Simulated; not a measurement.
Band offsets of ZnS less BeSe at a (001) junction, both in the zinc blende type on the lattice of BeSe, from a superlattice of 8 BeSe and 12 ZnS layers relaxed at PBE. Its two interfaces are unmixed and differ: one has Zn–Se bonds, the other Be–S bonds. Every level ran on that geometry; hybrids on coarser meshes.

Methods: PBE (plane waves to 420 eV, PAW); HSE06 (plane waves to 420 eV, PAW); HSE06 with spin-orbit coupling (plane waves to 420 eV, PAW). Geometries and values that name no level are of the first. Values not marked SOC have no spin–orbit coupling; PBE gaps are too small against experiment. Its k-point mesh 7×7×1, Fermi–Dirac width 0.01 eV. HSE06 ran on meshes of its own (6×6×4, 5×5×1, 5×5×3); its edges and gaps are taken over the mesh and over extra points off it, mostly where PBE has its edges.

```json
[
 {"level": "PBE", "valence offset (eV)": "-0.13", "conduction offset (eV)": "-0.78", "alignment": "type II"},
 {"level": "HSE06 edges, PBE line-up", "valence offset (eV)": "[?]", "conduction offset (eV)": "[?]", "alignment": "[?]"},
 {"level": "HSE06", "valence offset (eV)": "[?]", "conduction offset (eV)": "[?]", "alignment": "[?]"},
 {"level": "HSE06+SOC", "valence offset (eV)": "[?]", "conduction offset (eV)": "[?]", "alignment": "[?]"}
]
```

Q: What belongs in the gaps?

A: 
- HSE06 edges, PBE line-up, valence offset (eV): -0.29
- HSE06 edges, PBE line-up, conduction offset (eV): -0.55
- HSE06 edges, PBE line-up, alignment: type II
- HSE06, valence offset (eV): -0.34
- HSE06, conduction offset (eV): -0.60
- HSE06, alignment: type II
- HSE06+SOC, valence offset (eV): -0.47
- HSE06+SOC, conduction offset (eV): -0.60
- HSE06+SOC, alignment: type II

Against the last row, PBE's valence offset differs by +0.34 eV and its conduction offset by -0.18 eV (PBE less that row).
